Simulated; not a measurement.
A stack in vacuum: 2 layers of MoS2, started at parallel, no shift (MoS2 trigonal-prismatic (1H); facing S atop S, which symmetry holds and which is mostly a maximum against sliding).

Levels used, each named beside its values: PBE+D3(BJ) (plane waves to 420 eV, PAW); PBE (plane waves to 420 eV, PAW); r2SCAN (plane waves to 500 eV, PAW); PBE+D3(BJ) with spin-orbit coupling (plane waves to 420 eV, PAW); HSE06 (plane waves to 420 eV, PAW). Geometries and values that name no level are of the first. Values not marked SOC have no spin–orbit coupling; the runs are not spin-polarised; PBE gaps are too small against experiment. Its k-point mesh 12×12×1, Fermi–Dirac width 0.01 eV. HSE06 ran on meshes of its own (9×9×1); its edges and gaps are taken over the mesh and over extra points off it, mostly where PBE has its edges. A dipole correction is on.

Problem. Predict its spacing, binding and gap.

Solution. gap between facing atomic planes: 3.54 Å
step of the vacuum level across the stack (top less bottom): 0.00 eV
interaction energy of the frozen layers: -21.0 meV/Å²
interaction energy without the D3 term at this geometry: +4.6 meV/Å²
interaction energy at r2SCAN, without a dispersion term, at this geometry: +1.3 meV/Å²
r2SCAN gap over the mesh and listed points off it: 1.62 eV
spacing and interaction energy when relaxed at plain PBE (a flat surface, so the spacing is loose): 4.7 Å and -0.4 meV/Å²
PBE gap over the mesh and listed points off it: 1.54 eV, indirect (lowest direct gap 1.76 eV)
valence and conduction edges under the vacuum level of the lower face: 5.69 and 4.15 eV
HSE06 gap at the same geometry: 2.06 eV
PBE+SOC gap at the same geometry: 1.52 eV
